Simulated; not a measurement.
Starting structure for NH3 on the (0001) surface of wurtzite GaN (2x2 with 3 H on 4 top atoms; a constructed slab, bottom: 3 H on 4 bottom sites), one in a cell of 36 Å², started at the site 'top H'.

Host crystal: wurtzite GaN, with a band gap (PBE, scalar-relativistic without spin-orbit coupling).

```
CELL_PARAMETERS angstrom
      6.43695     0.00000     0.00000
     -3.21848     5.57456     0.00000
      0.00000     0.00000    33.00000
ATOMIC_POSITIONS crystal
  N  0.33363 0.16637 0.32521
  N  0.83273 0.16637 0.32520
  N  0.33363 0.66727 0.32520
  N  0.83333 0.66667 0.32295
  Ga 0.16665 0.33335 0.34415
  Ga 0.67412 0.34820 0.34302
  Ga 0.15180 0.82588 0.34302
  Ga 0.67409 0.82591 0.34303
  N  0.16667 0.33333 0.40304
  N  0.66667 0.33333 0.40304
  N  0.16667 0.83333 0.40304
  N  0.66667 0.83333 0.40304
  Ga 0.33333 0.16667 0.42262
  Ga 0.83333 0.16667 0.42262
  Ga 0.33333 0.66667 0.42262
  Ga 0.83333 0.66667 0.42262
  N  0.33312 0.16688 0.48213
  N  0.83356 0.16649 0.48230
  N  0.33351 0.66644 0.48230
  N  0.83313 0.66687 0.48236
  Ga 0.16689 0.33311 0.50215
  Ga 0.66624 0.33318 0.50199
  Ga 0.16682 0.83376 0.50199
  Ga 0.66670 0.83330 0.50237
  N  0.16712 0.33288 0.56158
  N  0.66570 0.33280 0.56148
  N  0.16720 0.83430 0.56148
  N  0.66662 0.83338 0.56251
  Ga 0.33338 0.16662 0.58276
  Ga 0.83586 0.17189 0.58136
  Ga 0.32811 0.66414 0.58136
  Ga 0.83596 0.66404 0.58131
  N  0.33336 0.16664 0.64136
  N  0.83547 0.17096 0.64146
  N  0.32904 0.66453 0.64146
  N  0.83552 0.66448 0.64142
  Ga 0.16912 0.33088 0.66457
  Ga 0.66182 0.33092 0.66457
  Ga 0.16908 0.83818 0.66457
  Ga 0.66670 0.83330 0.64964
  H  0.33203 0.16797 0.29412
  H  0.83594 0.16797 0.29411
  H  0.33203 0.66406 0.29411
  H  0.16612 0.33388 0.71184
  H  0.66790 0.33411 0.71184
  H  0.16589 0.83210 0.71184
  N  0.16612 0.33388 0.76882
  H  0.31215 0.33388 0.78033
  H  0.16612 0.47992 0.78033
  H  0.02008 0.18785 0.78033
```

All values below come from PBE with D3(BJ) dispersion (plane waves to 420 eV, PAW).

Model: 50-atom slab, 13.8 Å thick at the start with caps and adatoms under the adsorbate (thin: gaps and levels are the slab's own), 4x4x1 mesh, Fermi-Dirac 0.01 eV, dipole correction, 23 atoms held, the rest relaxed; no symmetry held; no spin, no spin-orbit, no U. Held atoms (counted from 1): 1, 2, 3, 4, 5, 6, 7, 8, 9, 10, 11, 12, 13, 14, 15, 16, 17, 18, 19, 20, 41, 42, 43.

Problem. Which atoms move most when this structure relaxes, how far, and what energy is gained?

Solution. the energy falls by 1.99 eV. At the end it is bonded to Ga. In D3-corrected PBE it is, or lies within 0.03 eV of, the lowest of the starts that converged. Moves over a fifth of the largest (Å, atoms counted from 1):

```
atom     Δx     Δy     Δz
----  -----  -----  -----
H50   -1.64  -2.80  -1.73
H48   -1.58  -2.82  -1.73
N47   -1.60  -2.79  -1.69
H49   -1.59  -2.76  -1.73
```

Path of the relaxation:

| step | E − E_final (eV) |
|---|---|
| 1 | 1.985 |
| 7 | 1.681 |
| 13 | 1.599 |
| 19 | 1.560 |
| 25 | 1.445 |
| 31 | 1.070 |
| 36 | 0.214 |
| 42 | 0.000 |
